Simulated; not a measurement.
**L1₀ (CuAu-type) FePd**

Method: PBE (plane waves, PAW).

Settings: plane-wave cutoff 520 eV, 20×20×16 k mesh (along the axes of the cell as run), Fermi–Dirac smearing 0.05 eV, spin-polarised with parallel moments, scalar-relativistic PAW data made under PBE.

Cell (relaxed at this level):

```
CELL_PARAMETERS angstrom
      2.71093     0.00000     0.00000
      0.00000     2.71093     0.00000
      0.00000     0.00000     3.77148
ATOMIC_POSITIONS crystal
  Fe 0.00000 0.00000 0.00000
  Pd 0.50000 0.50000 0.50000
```
Starting moments (μB, in the order of the record's atoms Fe Pd): 3.0 0.0.

```
Item                                                     Value
-----------------------------------------------  -------------
bulk modulus B0                                        166 GPa
band gap                                         zero (no gap)
magnetic moment (largest site, within a sphere)        3.00 μB
pressure derivative B′ of the bulk modulus                 5.3
```

Note: the bulk modulus comes from volumes at which shape and atoms were relaxed.

Moments are spin moments.

Spin–orbit coupling is not included.

The result took about 17 core-minutes (a rough figure).
